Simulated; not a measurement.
**Antifluorite Li₂Se: smallest direct gap on the k points sampled by level of theory**

No measured value is used here.

Question: Put these levels in order of the smallest direct gap on the k points sampled that they give for antifluorite Li₂Se, smallest first: G0W0@PBEsol, Hartree–Fock, r²SCAN+SOC.

Answer: r²SCAN+SOC (3.94 eV), G0W0@PBEsol (4.99 eV), Hartree–Fock (10.51 eV)

Computed values are for a static lattice. Spin–orbit coupling is included only where a level's name says +SOC; with heavier elements it mostly lowers gaps and can invert bands.  A ± on a computed value is a rough bar: the spread of its extrapolation, a floor set from checks against published values, or a statistical error. Values are at the measured cell. Cutoffs and k meshes differ between the levels. The program's density-functional and Hartree–Fock values are scalar-relativistic unless marked +SOC, with PAW data made under PBE.
